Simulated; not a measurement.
# A computed series for TiO2: response to strain

Start from TiO2 in the rutile structure (space group P4_2/mnm, No. 136).

```yaml
crystal:
  lattice:
    - [4.64344, 0.00000, 0.00000]
    - [0.00000, 4.64344, 0.00000]
    - [0.00000, 0.00000, 2.96380]
  atoms:
    - { symbol: Ti, position: [0.00000, 0.00000, 0.00000] }
    - { symbol: Ti, position: [0.50000, 0.50000, 0.50000] }
    - { symbol: O, position: [0.30513, 0.30513, 0.00000] }
    - { symbol: O, position: [0.80513, 0.19487, 0.50000] }
    - { symbol: O, position: [0.19487, 0.80513, 0.50000] }
    - { symbol: O, position: [0.69487, 0.69487, 0.00000] }
```

Cartesian axes are those of the cell as printed.

Strains are applied to the cell and any free atomic positions relax; under biaxial strain the out-of-plane vector relaxes too.

Calculations: PBE (PAW; 420 eV plane waves; no spin-orbit coupling).

Notes on the quantities. in-plane stress: mean in-plane stress (compression positive).

| case | in-plane stress | width of the top valence band | volume per atom |
|---|---|---|---|
| base | – | 1.56 eV | 10.65 Å³ |
| biaxial strain −3.00 %, plane normal [001], relaxed out of plane | +11.2 GPa | 1.63 eV | 10.24 Å³ |
| biaxial strain −2.40 %, plane normal [001], relaxed out of plane | … | 1.63 eV | … |
| biaxial strain −1.80 %, plane normal [001], relaxed out of plane | +6.5 GPa | 1.62 eV | 10.40 Å³ |
| biaxial strain −1.20 %, plane normal [001], relaxed out of plane | +4.2 GPa | 1.61 eV | 10.48 Å³ |
| biaxial strain −0.60 %, plane normal [001], relaxed out of plane | +2.1 GPa | 1.59 eV | 10.56 Å³ |

### Question
Fill in the withheld entries from the trend.

### Answer

- biaxial strain −2.40 %, plane normal [001], relaxed out of plane, in-plane stress: +8.8 GPa
- biaxial strain −2.40 %, plane normal [001], relaxed out of plane, volume per atom: 10.32 Å³

The levels and masses belong to the bands next to the band gap. Stability against distortions was not tested. The final runs are not spin-polarised.
